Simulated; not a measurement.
**PbTiO3: biaxial strain −2.78 %, plane normal [110], relaxed out of plane**

The parent structure is PbTiO3 in the cubic perovskite structure (space group Pm-3m, No. 221; a = 3.919 Å). Axes: x, y, z lie along the cube axes.

The change: compressive biaxial strain of 2.78 % in the plane normal to [110], as in epitaxy on a mismatched substrate; the out-of-plane cell vector and the atoms relax.

Method: PBEsol, PAW, 420 eV (no SOC). Γ-centred 9×9×9 mesh, Fermi–Dirac width 0.05 eV.

| quantity | base | changed | shift |
|---|---|---|---|
| volume per atom | 12.04 Å³ | 11.64 Å³ | -0.405 Å³ |
| space group | Pm-3m (No. 221) | Cmmm (No. 65) | – |
| shortest interatomic distance | 1.960 Å | 1.905 Å | -0.0545 Å |
| energy relative to the base (free energy F) | 0 meV/atom | +22 meV/atom | +22 meV/atom |
| pressure (mean of the normal stresses, compression positive) | 0.1 kbar | 73.0 kbar | +72.98 kbar |
| band gap | 1.57 eV | 1.29 eV | -0.28 eV |
| gap character | – | direct at Z | – |
| valley order (the lowest conduction-band minima on the path, energy above the VBM, named in the base's zone) | Γ 1.57 eV; a point along ⟨100⟩, about 0.1 Å⁻¹ from Γ 1.57 eV; X along ⟨100⟩ 1.57 eV; a point along ⟨111⟩, about 0.7 Å⁻¹ from Γ 2.60 eV | X along [001] 1.29 eV; Γ 1.39 eV; X along [100] 1.41 eV | – |
| out-of-plane strain | – | +2.24 % | – |
| ratio −ε⊥/ε∥ | – | 0.81 | – |
| mean in-plane stress (compression positive) | – | +11.0 GPa | – |

Final structure (turned so that z lies along the plane normal):

```yaml
crystal:
  lattice:
    - [3.81029, 0.00000, 0.00000]
    - [0.00000, 5.38856, 0.00000]
    - [0.00000, 2.69428, 2.83343]
  atoms:
    - { symbol: Pb, position: [0.00000, 0.00000, 0.00000] }
    - { symbol: Ti, position: [0.50000, 0.50000, 0.00000] }
    - { symbol: O, position: [0.50000, 0.50000, 0.50000] }
    - { symbol: O, position: [0.00000, 0.50000, 0.00000] }
    - { symbol: O, position: [0.50000, 0.00000, 0.50000] }
```

With Pb present, leaving out spin-orbit coupling can change the band edges. No phonon test of stability was made. The final runs are not spin-polarised. Many cubic perovskites are stable only at high temperature; tilts and polar distortions were not tested. This is not the structure that PbTiO3 has at room temperature and ambient pressure. Labels are those of the standard path for the cell's own space group.
